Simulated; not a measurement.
**ZnS (P6₃mc, No. 186, 40 atoms in the cell; start mp-561286; a long-period stacking polytype, not plain wurtzite): lattice parameter a by level of theory**

No measured value is used here.

```json
[
 {"level (code)": "LDA", "value (Å)": "3.744"},
 {"level (code)": "PBE", "value (Å)": "3.849"},
 {"level (code)": "PBEsol", "value (Å)": "(withheld)"},
 {"level (code)": "r²SCAN", "value (Å)": "3.810"},
 {"level (code)": "r²SCAN+rVV10", "value (Å)": "3.795"}
]
```

Q: Complete the blanks.

A: 
- PBEsol, value (Å): 3.787

PBE: the relaxation could not lower the start's symmetry, so the cell can be a saddle point above a distorted one. Cutoffs differ between the levels. The program's density-functional and Hartree–Fock values are scalar-relativistic unless marked +SOC, with PAW data made under PBE.

A start named mp-… is a Materials Project structure, which need not be a measured phase.
